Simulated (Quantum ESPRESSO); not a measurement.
Input and output of a self-consistent single point for YSn₃ (Amm2, 8 atoms in the cell) (Quantum ESPRESSO).

Level of theory: PBEsol, SSSP 1.1.2 efficiency (PBE) pseudopotentials (plane waves; Quantum ESPRESSO 7.5).

```xyz
8
Lattice="4.4395 0.0000 0.0000 0.0000 2.2264 11.1376 0.0000 -2.2264 11.1376" Properties=species:S:1:pos:R:3 pbc="T T T"
Y      2.2198     0.0000    10.7680
Y      0.0000     0.0000     4.7157
Sn     2.2198     0.0000     2.2253
Sn     2.2198     0.0000    16.2591
Sn     2.2198     0.0000    19.2734
Sn     0.0000     0.0000    21.6991
Sn     0.0000     0.0000     8.0854
Sn     0.0000     0.0000    13.3364
```

Reference input (self-consistent single point, DFT, PBEsol, plane waves, SSSP 1.1.2 efficiency (PBE) pseudopotentials): ecutwfc = 40 Ry; ecutrho = 320 Ry; occupations = smearing; smearing = cold; degauss = 0.0099958 Ry; input_dft = pbesol; potentials = {Y: Y_pbe_v1.uspp.F.UPF, Sn: Sn_pbe_v1.uspp.F.UPF}; K_POINTS = automatic 6 6 6 0 0 0; conv_thr = 1e-10 Ry; mixing_beta = 0.7. This run's input differs from it in these lines:

```diff
@@ -17,2 +17,3 @@
     degauss = 0.0099958,
+    nbnd = 53,
     input_dft = 'pbesol',
```

Output (repeated stretches shortened):

```
     Self-consistent Calculation

     iteration #  1     ecut=    40.00 Ry     beta= 0.70

     negative rho (up, down):  8.247E-02 0.000E+00

     total energy              =   -1149.99874018 Ry
     estimated scf accuracy    <       4.91431029 Ry

     iteration #  2     ecut=    40.00 Ry     beta= 0.70

     negative rho (up, down):  8.348E-02 0.000E+00

     total energy              =   -1148.11610545 Ry
     estimated scf accuracy    <      12.41365523 Ry

     iteration #  3     ecut=    40.00 Ry     beta= 0.70

     negative rho (up, down):  8.510E-02 0.000E+00

     total energy              =   -1149.24845734 Ry
     estimated scf accuracy    <      33.00405466 Ry

   [... 29 blocks of this kind left out ...]

     iteration # 33     ecut=    40.00 Ry     beta= 0.70

     negative rho (up, down):  8.541E-02 0.000E+00

     total energy              =   -1151.79305381 Ry
     estimated scf accuracy    <          1.0E-10 Ry

     iteration # 34     ecut=    40.00 Ry     beta= 0.70

     negative rho (up, down):  8.541E-02 0.000E+00
     End of self-consistent calculation

     the Fermi energy is    11.9358 ev

!    total energy              =   -1151.79305381 Ry
     estimated scf accuracy    <          5.0E-11 Ry
     smearing contrib. (-TS)   =       0.00000000 Ry
     internal energy E=F+TS    =   -1151.79305381 Ry

     convergence has been achieved in  34 iterations

     negative rho (up, down):  8.541E-02 0.000E+00

     Forces acting on atoms (cartesian axes, Ry/au):

     atom    1 type  1   force =     0.00000000    0.00000000   -0.00194782
     atom    2 type  1   force =     0.00000000    0.00000000    0.00791438
     atom    3 type  2   force =     0.00000000    0.00000000    0.00062720
     atom    4 type  2   force =     0.00000000    0.00000000   -0.00830058
     atom    5 type  2   force =     0.00000000   -0.00000000    0.00518036
   [... lines left out ...]
     Total force =     0.014176     Total SCF correction =     0.000040
   [... lines left out ...]

     negative rho (up, down):  8.541E-02 0.000E+00
          total   stress  (Ry/bohr**3)                   (kbar)     P=      -23.28
  -0.00007548   0.00000000   0.00000000          -11.10        0.00        0.00
   0.00000000  -0.00008066   0.00000000            0.00      -11.87        0.00
   0.00000000   0.00000000  -0.00031864            0.00        0.00      -46.87

   JOB DONE.
```

The run converged in 34 iterations, but to a wrong occupation: 53 bands just hold the 106 electrons, so every band is forced full at every k-point and the smearing has no empty states to work with. A metal needs extra bands (the reference run has 64), so this run's energy, forces and stress are artefacts of the band count. Against the reference run the free energy rises by 50.3 meV/atom, the pressure goes from -2.83 to -2.33 GPa and the largest force goes from 0.095 to 0.213 eV/Å. The full log also holds: “c_bands:  2 eigenvalues not converged”.

The starting cell comes from a database of computed structures (which also holds hypothetical and non-ambient phases and stackings), without a prior relaxation at this level.

Cost on one core of a shared machine: roughly 40 min.
